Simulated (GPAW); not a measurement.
**Worked example: self-consistent single point of NiSi2 (I4mm, 3 atoms in the cell) in GPAW**

Level of theory: PBE, GPAW PAW datasets PBE (gpaw-data 1.0.1) (plane waves; GPAW).

Input as run:

```python
from ase import Atoms
from ase.units import GPa
from gpaw import GPAW, PW

atoms = Atoms(['Si', 'Si', 'Ni'],
              cell=[[0.000000, 2.696885, 2.696885],
                    [2.696885, 0.000000, 2.696885],
                    [2.696885, 2.696885, 0.000000]],
              positions=[[1.348442, 1.348442, 1.348442],
                         [4.045327, 4.045327, 4.045327],
                         [0.000000, 0.000000, 0.050000]],
              pbc=True)

calc = GPAW(mode=PW(850),
            xc='PBE',
            kpts=(5, 5, 5),
            occupations={'name': 'methfessel-paxton', 'width': 0.1, 'order': 0},
            nbands=-11,
            convergence={'density': 1e-05},
            symmetry={'symmorphic': False, 'tolerance': 0.0005},
            maxiter=150,
            txt='-')

atoms.calc = calc

energy = atoms.get_potential_energy()
print('Energy (eV):', round(energy, 6))
forces = atoms.get_forces()
print('Forces (eV/Ang):')
print(forces.round(5))
stress = atoms.get_stress()
print('Stress (GPa, Voigt):', (stress / GPa).round(4))
```

Output (repeated stretches shortened):

```
Input parameters:
  convergence: {density: 1e-05}
  kpts: [5 5 5]
  maxiter: 150
  mode: {ecut: 850.0,
         name: pw}
  nbands: -11
  occupations: {name: methfessel-paxton,
                order: 0,
                width: 0.1}
  symmetry: {symmorphic: False,
             tolerance: 0.0005}
  xc: PBE

species:
  Si:
    name: Silicon
    Z: 14.0
    valence: 4
    core: 10
    charge: 0.0
    file: Si.PBE.gz

    # Using partial waves for Si as LCAO basis

  Ni:
    name: Nickel
    Z: 28.0
    valence: 16
    core: 12
    charge: 0.0
    file: Ni.PBE.gz

    # Using partial waves for Ni as LCAO basis

Reference energy: -57140.686948  # eV

Spin-paired calculation

Convergence criteria:
 Maximum [total energy] change in last 3 cyles: 0.0005 eV / valence electron
 Maximum integral of absolute [dens]ity change: 1e-05 electrons / valence electron
 Maximum integral of absolute [eigenst]ate change: 4e-08 eV^2 / valence electron
 Maximum number of scf [iter]ations: 150

Symmetries present (total): 8
Symmetries with fractional translations: 0
125 k-points: 5 x 5 x 5 Monkhorst-Pack grid
18 k-points in the irreducible part of the Brillouin zone
       k-points in crystal coordinates                weights
   0:     0.00000000    0.00000000    0.00000000          1/125
   1:     0.20000000    0.00000000    0.20000000          4/125
   2:     0.20000000    0.20000000    0.00000000          2/125
   [... 7 lines left out ...]
          ...
  17:     0.40000000    0.40000000    0.40000000          8/125

Wave functions: Plane wave expansion
  Cutoff energy: 850.000 eV
  Number of coefficients (min, max): 2199, 2229
  Pulay-stress correction: 0.000000 eV/Ang^3 (de/decut=0.000000)

Occupation numbers: Methfessel-Paxton:
  width: 0.1000  # eV
  order: 0

Eigensolver

Densities:
  Coarse grid: 27*27*27 grid
  Fine grid: 54*54*54 grid
  Total Charge: 0.000000

Density mixing:
  Method: separate
  Backend: pulay
  Linear mixing parameter: 0.05
  old densities: 5
  Damping of long wavelength oscillations: 50

Hamiltonian:
  XC and Coulomb potentials evaluated on a 54*54*54 grid
  External potential:
    NoExternalPotential

XC parameters: PBE with 2 nearest neighbor stencil

Number of atoms: 3
Number of atomic orbitals: 20
Number of bands in calculation: 23
Number of valence electrons: 24
Bands to converge: occupied

Density initialized from atomic densities
  20 bands from LCAO basis set
  3 bands from random numbers

Atomic positions and initial magnetic moments

Positions:
   0 Si     1.348442    1.348442    1.348442    ( 0.0000,  0.0000,  0.0000)
   1 Si     4.045327    4.045327    4.045327    ( 0.0000,  0.0000,  0.0000)
   2 Ni     0.000000    0.000000    0.050000    ( 0.0000,  0.0000,  0.0000)

Unit cell:
           periodic     x           y           z      points  spacing
  1. axis:    yes    0.000000    2.696885    2.696885    27     0.1153
  2. axis:    yes    2.696885    0.000000    2.696885    27     0.1153
  3. axis:    yes    2.696885    2.696885    0.000000    27     0.1153

  Lengths:   3.813971   3.813971   3.813971
  Angles:   60.000000  60.000000  60.000000

Effective grid spacing dv^(1/3) = 0.1258

     iter     time        total  log10-change:
                         energy   eigst   dens
iter:   1 --:--:--   -19.575775
iter:   2 --:--:--   -19.357943   -0.53  -1.16
iter:   3 --:--:--   -19.185811   -1.23  -1.19
iter:   4 --:--:--   -19.036380   -2.16  -1.28
iter:   5 --:--:--   -19.047410   -2.96  -1.75
iter:   6 --:--:--   -19.051685   -2.83  -2.07
iter:   7 --:--:--   -19.053794c  -3.77  -2.15
iter:   8 --:--:--   -19.053943c  -5.72  -3.01
iter:   9 --:--:--   -19.053821c  -5.29  -2.98
iter:  10 --:--:--   -19.053827c  -5.77  -3.52
iter:  11 --:--:--   -19.053818c  -6.75  -3.89
iter:  12 --:--:--   -19.053820c  -7.75c -3.93
iter:  13 --:--:--   -19.053818c  -7.16  -4.03
iter:  14 --:--:--   -19.053824c  -7.45c -4.34
iter:  15 --:--:--   -19.053823c  -8.44c -4.51
iter:  16 --:--:--   -19.053824c  -9.14c -4.54
iter:  17 --:--:--   -19.053824c -10.21c -4.65
iter:  18 --:--:--   -19.053823c  -8.28c -4.69
iter:  19 --:--:--   -19.053824c  -9.01c -5.04c

Converged after 19 iterations.

Dipole moment: (-0.000004, -0.000004, -0.630885) |e|*Ang

Energy contributions relative to reference atoms: (reference = -57140.686948)

Kinetic:        +16.885519
Potential:      -11.416247
External:        +0.000000
XC:             -24.554288
Entropy (-ST):   -0.006679
Local:           +0.034531
SIC:             +0.000000
--------------------------
Free energy:    -19.057164
Extrapolated:   -19.053824

Showing only first 2 kpts
 Kpt  Band  Eigenvalues  Occupancy
  0    10     11.54883    0.00000
  0    11     11.54883    0.00000
  0    12     11.59426    0.00000
  0    13     12.02147    0.00000

  1    10      8.59575    2.00000
  1    11      9.07930    2.00000
  1    12      9.45519    2.00000
  1    13     12.04859    0.00000

Fermi level: 9.91461

No gap
No difference between direct/indirect transitions
Energy (eV): -19.053824

Forces in eV/Ang:
  0 Si    0.00000   -0.00000    0.28074
  1 Si   -0.00000   -0.00000    0.28074
  2 Ni    0.00000    0.00000   -0.56148

Stress tensor:
    -0.041183     0.000000     0.000000
     0.000000    -0.041183     0.000000
     0.000000     0.000000    -0.040177
Stress (GPa, Voigt): [-6.5982 -6.5982 -6.437   0.      0.      0.    ]
```

The run converged in 19 iterations. GPAW prints stress with tension positive.

The starting cell has typed, rounded lattice constants, without a prior relaxation at this level. Its lattice was rescaled by up to half a per cent. One atom was moved a little off its site on purpose. Spin polarisation is off. With a pressure of about 7 GPa the cell is away from its equilibrium volume at this level.

Cost on one core of a shared machine: roughly 50 s.
